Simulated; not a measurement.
Band offset of CuBr/CuI (110) on InP by the potential line-up, from a (110) superlattice of 7 layers of CuBr and 7 of CuI (both in the zinc blende type), in-plane lattice that of InP; the cell holds Cu14Br7I7. Offsets are the edge of CuI less that of CuBr.

Calculation: PBE (plane waves to 420 eV, PAW). Spin–orbit coupling is left out; PBE gaps are too small against experiment; with elements this heavy it can move edges by tenths of an eV. Its k-point mesh 6×4×1, Fermi–Dirac width 0.01 eV.

```csv
quantity (eV),CuBr,CuI
valence edge over the bulk's mean potential (PBE),3.271,1.961
conduction edge over the same (PBE),3.597,3.097
```

In the superlattice the mean electrostatic potential energy in CuI lies +1.385 eV against that in CuBr (PBE).

**Question.** Work out the offsets and the type of alignment.

**Answer.** Valence: 1.961 − (3.271) + (+1.385) = +0.075 eV. Conduction: 3.097 − (3.597) + (+1.385) = +0.885 eV. The junction is type II (staggered).
